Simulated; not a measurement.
Here is the relaxed structure of a cell with a dislocation dipole in SiC (zinc blende, 3C):

```yaml
crystal:
  lattice:
    - [21.45683, 0.00000, 0.00000]
    - [10.28140, 15.17227, -0.77426]
    - [0.00000, 0.00000, 3.09703]
  atoms:
    - { symbol: Si, position: [0.12263, 0.00830, 0.51829] }
    - { symbol: C, position: [0.06293, 0.13253, 0.55318] }
    - { symbol: Si, position: [0.12650, 0.17359, 0.56204] }
    - { symbol: C, position: [0.06594, 0.29854, 0.58232] }
    - { symbol: Si, position: [0.99746, 0.00878, 0.03299] }
    - { symbol: C, position: [0.93829, 0.13196, 0.06742] }
    - { symbol: Si, position: [0.00140, 0.17367, 0.06452] }
    - { symbol: C, position: [0.94114, 0.29781, 0.08828] }
    - { symbol: Si, position: [0.00385, 0.33978, 0.08918] }
    - { symbol: C, position: [0.94209, 0.46444, 0.09560] }
    - { symbol: Si, position: [0.87943, 0.33865, 0.59852] }
    - { symbol: C, position: [0.81833, 0.46280, 0.60881] }
    - { symbol: Si, position: [0.37449, 0.00347, 0.54993] }
    - { symbol: C, position: [0.31396, 0.13008, 0.57085] }
    - { symbol: Si, position: [0.37684, 0.17238, 0.59297] }
    - { symbol: C, position: [0.31640, 0.29901, 0.61201] }
    - { symbol: Si, position: [0.24822, 0.00608, 0.02149] }
    - { symbol: C, position: [0.18824, 0.13163, 0.05371] }
    - { symbol: Si, position: [0.25197, 0.17280, 0.07538] }
    - { symbol: C, position: [0.19123, 0.29919, 0.09219] }
    - { symbol: Si, position: [0.25429, 0.34165, 0.11395] }
    - { symbol: C, position: [0.19326, 0.46935, 0.12563] }
    - { symbol: Si, position: [0.12891, 0.34040, 0.59567] }
    - { symbol: C, position: [0.06715, 0.46579, 0.60075] }
    - { symbol: Si, position: [0.12948, 0.50851, 0.61487] }
    - { symbol: C, position: [0.06070, 0.63225, 0.55681] }
    - { symbol: Si, position: [0.10826, 0.68777, 0.46098] }
    - { symbol: C, position: [0.05206, 0.80813, 0.50609] }
    - { symbol: Si, position: [0.00399, 0.50704, 0.09958] }
    - { symbol: C, position: [0.93762, 0.63185, 0.07391] }
    - { symbol: Si, position: [0.99757, 0.67512, 0.05872] }
    - { symbol: C, position: [0.93400, 0.79952, 0.04650] }
    - { symbol: Si, position: [0.99188, 0.84671, 0.02039] }
    - { symbol: C, position: [0.93281, 0.96925, 0.04529] }
    - { symbol: Si, position: [0.87180, 0.84085, 0.55567] }
    - { symbol: C, position: [0.81082, 0.96501, 0.56827] }
    - { symbol: Si, position: [0.62448, 0.00472, 0.58278] }
    - { symbol: C, position: [0.56404, 0.12964, 0.60454] }
    - { symbol: Si, position: [0.62740, 0.17111, 0.61560] }
    - { symbol: C, position: [0.56777, 0.29541, 0.65237] }
    - { symbol: Si, position: [0.49944, 0.00362, 0.07140] }
    - { symbol: C, position: [0.43878, 0.12990, 0.08836] }
    - { symbol: Si, position: [0.50240, 0.17131, 0.11295] }
    - { symbol: C, position: [0.44260, 0.29675, 0.14695] }
    - { symbol: Si, position: [0.50665, 0.33764, 0.16586] }
    - { symbol: C, position: [0.44796, 0.46265, 0.21816] }
    - { symbol: Si, position: [0.38120, 0.33891, 0.65665] }
    - { symbol: C, position: [0.32217, 0.46462, 0.70867] }
    - { symbol: Si, position: [0.38733, 0.50529, 0.73496] }
    - { symbol: C, position: [0.33318, 0.63068, 0.82411] }
    - { symbol: Si, position: [0.35540, 0.67281, 0.34276] }
    - { symbol: C, position: [0.30302, 0.79802, 0.43816] }
    - { symbol: Si, position: [0.26051, 0.50672, 0.21989] }
    - { symbol: C, position: [0.20925, 0.63194, 0.34219] }
    - { symbol: Si, position: [0.23196, 0.67500, 0.86369] }
    - { symbol: C, position: [0.17808, 0.79978, 0.95430] }
    - { symbol: Si, position: [0.24239, 0.84071, 0.95372] }
    - { symbol: C, position: [0.18380, 0.96566, 0.00495] }
    - { symbol: Si, position: [0.11750, 0.84489, 0.47460] }
    - { symbol: C, position: [0.05871, 0.96791, 0.51730] }
    - { symbol: Si, position: [0.87200, 0.00902, 0.55933] }
    - { symbol: C, position: [0.81283, 0.13206, 0.58974] }
    - { symbol: Si, position: [0.87706, 0.17233, 0.58126] }
    - { symbol: C, position: [0.81781, 0.29524, 0.61145] }
    - { symbol: Si, position: [0.74907, 0.00587, 0.07874] }
    - { symbol: C, position: [0.68894, 0.13003, 0.10412] }
    - { symbol: Si, position: [0.75174, 0.17226, 0.10357] }
    - { symbol: C, position: [0.69244, 0.29552, 0.13993] }
    - { symbol: Si, position: [0.75683, 0.33551, 0.12565] }
    - { symbol: C, position: [0.69771, 0.45778, 0.15325] }
    - { symbol: Si, position: [0.63131, 0.33650, 0.65572] }
    - { symbol: C, position: [0.57240, 0.45975, 0.70309] }
    - { symbol: Si, position: [0.63654, 0.49916, 0.67037] }
    - { symbol: C, position: [0.57930, 0.61907, 0.69496] }
    - { symbol: Si, position: [0.62941, 0.66940, 0.59186] }
    - { symbol: C, position: [0.56126, 0.79361, 0.53459] }
    - { symbol: Si, position: [0.51201, 0.50415, 0.22460] }
    - { symbol: C, position: [0.45630, 0.62923, 0.30738] }
    - { symbol: Si, position: [0.48122, 0.67010, 0.83267] }
    - { symbol: C, position: [0.43069, 0.79515, 0.94885] }
    - { symbol: Si, position: [0.49793, 0.83321, 0.02572] }
    - { symbol: C, position: [0.43676, 0.96050, 0.04818] }
    - { symbol: Si, position: [0.36886, 0.83774, 0.45959] }
    - { symbol: C, position: [0.30969, 0.96349, 0.51185] }
    - { symbol: Si, position: [0.87959, 0.50576, 0.59992] }
    - { symbol: C, position: [0.81510, 0.63027, 0.58309] }
    - { symbol: Si, position: [0.87532, 0.67342, 0.57725] }
    - { symbol: C, position: [0.81057, 0.79793, 0.56193] }
    - { symbol: Si, position: [0.75640, 0.50397, 0.11742] }
    - { symbol: C, position: [0.69306, 0.62833, 0.09623] }
    - { symbol: Si, position: [0.75288, 0.67156, 0.08605] }
    - { symbol: C, position: [0.68640, 0.79634, 0.05908] }
    - { symbol: Si, position: [0.74820, 0.83912, 0.06686] }
    - { symbol: C, position: [0.68647, 0.96374, 0.07575] }
    - { symbol: Si, position: [0.62341, 0.83713, 0.55886] }
    - { symbol: C, position: [0.56162, 0.96255, 0.56776] }
```

k-points: Γ-centred 1×1×7 mesh; occupations: Fermi-Dirac, 0.050 eV; spin polarisation not allowed. Spin-orbit coupling is left out.

Q: What energy per length of line does PBE give over the perfect cell, and how are the core atoms bonded?

A: 
energy over the perfect cell per length of line (core and elastic energy of this array, and the fault between the partials): 0.869 eV/Å
number of neighbours within 2.250 Å: 3 for 2 atoms, 4 for 94 atoms
mean C-Si distance (least to greatest): 1.894 Å (1.801 to 1.971)
electronic character of the cell: bands cross the Fermi level
